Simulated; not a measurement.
Structure of amorphous Se96 (periodic cell): The frame is taken from the quench, at a set temperature of 360 K (mean kinetic temperature of the ramp that ends there 372 K), run with the CHGNet potential and a short-range wall. The volume is set by the preparation, not predicted. It is a model cell: composition and starting density were chosen by hand, and all elements were melted together. Levels lie close to the Fermi energy in this frame, and no moments were tried. The stretch lasted under a few ps.

```xyz
96
Lattice="14.2375 0.0000 0.0000 0.0000 14.2375 0.0000 0.0000 0.0000 14.2375" Properties=species:S:1:pos:R:3 pbc="T T T"
Se     6.2811     8.2453     4.5007
Se     3.1246    11.7648     8.4736
Se    12.6600    12.8763    10.4681
Se    14.2198     0.4903    13.0420
Se     1.9243    10.2433    13.1612
Se     1.5418     8.5173     9.9767
Se     7.8096    10.5866     3.3232
Se     3.9881     8.5776     3.8492
Se     6.4699    13.3536     1.4472
Se    13.7426     7.1392     0.9025
Se     8.7247     9.6581    11.0832
Se     5.0018     3.6191     1.6183
Se     7.7456    12.9157    13.4443
Se     6.0564    12.2389     4.2816
Se     8.6262     1.0994    11.7594
Se     4.9099    10.5767     7.4317
Se     8.7477     8.9400     7.8128
Se     4.8747     6.0175     2.4274
Se    13.8350     2.8507     3.7135
Se    13.4143     3.1989    13.6138
Se    11.2360     5.1383     3.5177
Se    14.1255     6.4473    11.4710
Se     5.3074     5.6656     8.9950
Se     8.9655     2.6475     9.9935
Se     5.3205    12.8841     7.9682
Se     4.4284    11.9157    11.2638
Se    14.1555     9.8444     8.8039
Se     1.8343     0.9349     7.6610
Se    12.2608     0.0883     7.2315
Se    11.4432     4.9330    10.1664
Se     7.3235     0.1884     6.1669
Se    11.0690     4.1719     7.6269
Se    10.0002    11.0216    12.3902
Se     4.5292     6.8722     5.5536
Se    12.1135     1.6276    12.3942
Se    14.0609     7.6586     3.1580
Se     0.8168     1.3774    10.9239
Se    12.7333     5.2253     5.3021
Se     7.2556     3.0032    11.6127
Se     6.2795     7.7619     9.8097
Se     5.1328     0.8231    11.7286
Se    12.1204     9.5648    14.1812
Se     7.8230    11.3439     5.6713
Se     8.0876     6.6195    12.7903
Se     9.9886     3.2551     0.7962
Se     1.7891     6.3162     3.6411
Se     8.3130     7.0138     9.2885
Se     1.9589     4.8574    10.3009
Se    10.5463    12.9971     9.4564
Se     0.2099    12.4570     5.2771
Se     4.1056     6.0160    10.9942
Se     7.0782    10.8421    13.2083
Se    10.1661     6.2762    14.0956
Se     0.6424     9.9236     5.5054
Se     6.4431     7.7071     0.1172
Se     9.5743     1.0616     1.3035
Se     6.0413     3.9153     5.6898
Se    12.7611    10.3606    12.0541
Se     9.4708     0.7673     4.9429
Se     4.6532     5.5313     0.1141
Se    10.2573     7.8866     6.3342
Se     3.6194     3.2529    10.5576
Se     2.1397     9.1784     1.0389
Se     7.5030     5.1299     7.2186
Se     2.3754     1.8978     3.0929
Se    12.8541     2.8646     5.9345
Se    12.2471     0.8891     3.8440
Se    12.1079    12.2794     6.1468
Se    14.2310     0.5070     2.5470
Se     1.5029     2.5184    12.8809
Se     0.5414    11.6092     3.1187
Se     3.3352     1.7624     5.9579
Se    13.0228     8.6539     6.1067
Se     1.7993     6.1186     0.1330
Se     3.2967     0.6246     1.1488
Se     8.9791     7.9403     0.7662
Se     0.9781     7.7606     7.8435
Se    12.8168    11.9285     0.2934
Se     8.9038     1.6805     7.1013
Se     4.0984    10.2249    14.1737
Se     1.8142     4.5391     1.9574
Se     3.0582     3.2521     7.8699
Se     7.1925     1.6794     1.1983
Se     6.3136    13.2676    10.5830
Se    10.5945    10.5668     9.6107
Se     8.5673    12.4865     2.2823
Se     8.3377     3.0619     2.8580
Se    13.9750    12.8671     8.2821
Se    12.9039     3.4845     8.9535
Se     5.7484     2.2390     7.2321
Se     9.4147     7.9156     4.1093
Se    12.5080    11.9382     2.5987
Se    12.2940     7.2534    10.2613
Se     9.2467     5.5036     4.8042
Se     3.2313    13.8481     3.1810
Se     3.0901    13.9649    11.8916
```

Method: PBE-D3(BJ), scalar-relativistic without spin-orbit coupling, PAW (unnamed code default set, large-core Se) (plane waves to 420 eV). Sampling: the zone centre alone; Fermi-Dirac width 0.05 eV; no spin polarisation. One k-point is coarse where levels lie close to the Fermi energy, as here: forces can move by some tenths of an eV/Å on a denser mesh.

**Question.** What static pressure (without the ions' kinetic part) does the frame have on this sampling and cutoff?

**Answer.** 13.2 kbar

**Question.** Predict the force on each atom.

**Answer.** 
```json
[
 {"atom": "Se1", "Fx": "0.46", "Fy": "-0.05", "Fz": "0.21"},
 {"atom": "Se2", "Fx": "-0.15", "Fy": "0.33", "Fz": "-0.39"},
 {"atom": "Se3", "Fx": "0.36", "Fy": "0.40", "Fz": "0.43"},
 {"atom": "Se4", "Fx": "-0.88", "Fy": "-2.15", "Fz": "0.10"},
 {"atom": "Se5", "Fx": "-0.50", "Fy": "0.05", "Fz": "-0.31"},
 {"atom": "Se6", "Fx": "0.62", "Fy": "0.17", "Fz": "0.91"},
 {"atom": "Se7", "Fx": "0.77", "Fy": "-1.20", "Fz": "0.18"},
 {"atom": "Se8", "Fx": "-0.03", "Fy": "-0.24", "Fz": "0.30"},
 {"atom": "Se9", "Fx": "-0.27", "Fy": "-0.30", "Fz": "0.06"},
 {"atom": "Se10", "Fx": "0.01", "Fy": "-0.39", "Fz": "-0.60"},
 {"atom": "Se11", "Fx": "0.25", "Fy": "0.01", "Fz": "-0.50"},
 {"atom": "Se12", "Fx": "0.01", "Fy": "-0.20", "Fz": "0.39"},
 {"atom": "Se13", "Fx": "0.68", "Fy": "1.29", "Fz": "-0.18"},
 {"atom": "Se14", "Fx": "-1.38", "Fy": "1.04", "Fz": "0.64"},
 {"atom": "Se15", "Fx": "0.38", "Fy": "-0.95", "Fz": "0.10"},
 {"atom": "Se16", "Fx": "0.24", "Fy": "-0.24", "Fz": "-0.17"},
 {"atom": "Se17", "Fx": "0.28", "Fy": "-0.22", "Fz": "-0.53"},
 {"atom": "Se18", "Fx": "0.20", "Fy": "-0.61", "Fz": "0.25"},
 {"atom": "Se19", "Fx": "-0.01", "Fy": "-0.35", "Fz": "-1.00"},
 {"atom": "Se20", "Fx": "-0.93", "Fy": "1.61", "Fz": "0.56"},
 {"atom": "Se21", "Fx": "0.30", "Fy": "-0.67", "Fz": "-0.03"},
 {"atom": "Se22", "Fx": "-0.24", "Fy": "0.19", "Fz": "0.34"},
 {"atom": "Se23", "Fx": "0.14", "Fy": "-0.65", "Fz": "-0.88"},
 {"atom": "Se24", "Fx": "0.34", "Fy": "0.61", "Fz": "-0.69"},
 {"atom": "Se25", "Fx": "-0.31", "Fy": "-0.16", "Fz": "-0.81"},
 {"atom": "Se26", "Fx": "1.00", "Fy": "-0.38", "Fz": "0.39"},
 {"atom": "Se27", "Fx": "0.42", "Fy": "-0.05", "Fz": "0.04"},
 {"atom": "Se28", "Fx": "-0.30", "Fy": "-0.11", "Fz": "0.27"},
 {"atom": "Se29", "Fx": "0.29", "Fy": "-0.18", "Fz": "-0.21"},
 {"atom": "Se30", "Fx": "-0.48", "Fy": "0.69", "Fz": "0.94"},
 {"atom": "Se31", "Fx": "-0.89", "Fy": "-0.61", "Fz": "0.02"},
 {"atom": "Se32", "Fx": "-0.78", "Fy": "-0.44", "Fz": "-0.05"},
 {"atom": "Se33", "Fx": "0.11", "Fy": "0.70", "Fz": "0.74"},
 {"atom": "Se34", "Fx": "-0.16", "Fy": "0.38", "Fz": "-0.36"},
 {"atom": "Se35", "Fx": "-0.04", "Fy": "-0.07", "Fz": "0.50"},
 {"atom": "Se36", "Fx": "-0.04", "Fy": "-0.13", "Fz": "0.22"},
 {"atom": "Se37", "Fx": "0.41", "Fy": "0.11", "Fz": "-1.25"},
 {"atom": "Se38", "Fx": "0.63", "Fy": "0.70", "Fz": "-0.22"},
 {"atom": "Se39", "Fx": "-0.34", "Fy": "0.67", "Fz": "0.16"},
 {"atom": "Se40", "Fx": "-1.70", "Fy": "0.42", "Fz": "0.57"},
 {"atom": "Se41", "Fx": "-0.31", "Fy": "1.53", "Fz": "0.33"},
 {"atom": "Se42", "Fx": "0.32", "Fy": "0.42", "Fz": "0.33"},
 {"atom": "Se43", "Fx": "0.02", "Fy": "-0.11", "Fz": "0.23"},
 {"atom": "Se44", "Fx": "-0.54", "Fy": "-0.43", "Fz": "-0.94"},
 {"atom": "Se45", "Fx": "0.29", "Fy": "1.28", "Fz": "0.10"},
 {"atom": "Se46", "Fx": "-0.06", "Fy": "-0.29", "Fz": "-0.23"},
 {"atom": "Se47", "Fx": "1.95", "Fy": "-0.53", "Fz": "-0.11"},
 {"atom": "Se48", "Fx": "-0.46", "Fy": "1.35", "Fz": "0.04"},
 {"atom": "Se49", "Fx": "-0.10", "Fy": "-0.42", "Fz": "0.32"},
 {"atom": "Se50", "Fx": "0.42", "Fy": "0.53", "Fz": "0.87"},
 {"atom": "Se51", "Fx": "-1.19", "Fy": "1.14", "Fz": "0.82"},
 {"atom": "Se52", "Fx": "-0.99", "Fy": "-2.03", "Fz": "0.24"},
 {"atom": "Se53", "Fx": "0.53", "Fy": "-1.53", "Fz": "-0.81"},
 {"atom": "Se54", "Fx": "0.33", "Fy": "-0.36", "Fz": "0.13"},
 {"atom": "Se55", "Fx": "0.67", "Fy": "-0.06", "Fz": "-0.76"},
 {"atom": "Se56", "Fx": "0.92", "Fy": "-2.01", "Fz": "-0.30"},
 {"atom": "Se57", "Fx": "0.41", "Fy": "0.35", "Fz": "-0.10"},
 {"atom": "Se58", "Fx": "0.02", "Fy": "-0.14", "Fz": "-0.34"},
 {"atom": "Se59", "Fx": "0.52", "Fy": "-0.11", "Fz": "-0.40"},
 {"atom": "Se60", "Fx": "-0.13", "Fy": "0.11", "Fz": "-0.50"},
 {"atom": "Se61", "Fx": "0.05", "Fy": "0.70", "Fz": "0.75"},
 {"atom": "Se62", "Fx": "0.54", "Fy": "-1.82", "Fz": "0.01"},
 {"atom": "Se63", "Fx": "0.12", "Fy": "0.34", "Fz": "-0.05"},
 {"atom": "Se64", "Fx": "-0.32", "Fy": "0.47", "Fz": "-0.21"},
 {"atom": "Se65", "Fx": "0.03", "Fy": "0.29", "Fz": "0.56"},
 {"atom": "Se66", "Fx": "-0.25", "Fy": "0.51", "Fz": "0.64"},
 {"atom": "Se67", "Fx": "-0.49", "Fy": "-0.42", "Fz": "-0.24"},
 {"atom": "Se68", "Fx": "-1.51", "Fy": "-0.36", "Fz": "-0.75"},
 {"atom": "Se69", "Fx": "0.10", "Fy": "0.39", "Fz": "-0.64"},
 {"atom": "Se70", "Fx": "1.04", "Fy": "0.97", "Fz": "0.28"},
 {"atom": "Se71", "Fx": "0.89", "Fy": "-0.29", "Fz": "-1.19"},
 {"atom": "Se72", "Fx": "-0.44", "Fy": "-0.32", "Fz": "-0.79"},
 {"atom": "Se73", "Fx": "-0.06", "Fy": "0.25", "Fz": "-0.37"},
 {"atom": "Se74", "Fx": "0.11", "Fy": "-0.45", "Fz": "0.28"},
 {"atom": "Se75", "Fx": "0.37", "Fy": "0.24", "Fz": "-1.88"},
 {"atom": "Se76", "Fx": "-0.33", "Fy": "2.44", "Fz": "2.32"},
 {"atom": "Se77", "Fx": "-0.23", "Fy": "0.19", "Fz": "-0.30"},
 {"atom": "Se78", "Fx": "-0.19", "Fy": "-0.55", "Fz": "-0.19"},
 {"atom": "Se79", "Fx": "0.79", "Fy": "0.47", "Fz": "0.60"},
 {"atom": "Se80", "Fx": "0.39", "Fy": "-0.06", "Fz": "0.32"},
 {"atom": "Se81", "Fx": "-0.90", "Fy": "0.58", "Fz": "0.19"},
 {"atom": "Se82", "Fx": "0.09", "Fy": "-0.29", "Fz": "0.36"},
 {"atom": "Se83", "Fx": "-1.01", "Fy": "0.65", "Fz": "0.49"},
 {"atom": "Se84", "Fx": "-0.12", "Fy": "-0.90", "Fz": "0.31"},
 {"atom": "Se85", "Fx": "-0.69", "Fy": "-0.09", "Fz": "-0.67"},
 {"atom": "Se86", "Fx": "0.78", "Fy": "0.16", "Fz": "-0.67"},
 {"atom": "Se87", "Fx": "0.00", "Fy": "1.31", "Fz": "-0.26"},
 {"atom": "Se88", "Fx": "0.94", "Fy": "0.67", "Fz": "0.91"},
 {"atom": "Se89", "Fx": "0.51", "Fy": "-0.03", "Fz": "-0.08"},
 {"atom": "Se90", "Fx": "0.11", "Fy": "-0.58", "Fz": "0.30"},
 {"atom": "Se91", "Fx": "-0.59", "Fy": "-0.13", "Fz": "-0.46"},
 {"atom": "Se92", "Fx": "-1.06", "Fy": "0.23", "Fz": "0.41"},
 {"atom": "Se93", "Fx": "-0.03", "Fy": "-0.45", "Fz": "0.15"},
 {"atom": "Se94", "Fx": "-0.31", "Fy": "-0.11", "Fz": "-0.86"},
 {"atom": "Se95", "Fx": "0.87", "Fy": "-1.33", "Fz": "1.53"},
 {"atom": "Se96", "Fx": "-0.29", "Fy": "-0.43", "Fz": "0.17"}
]
```
(forces in eV/Å)
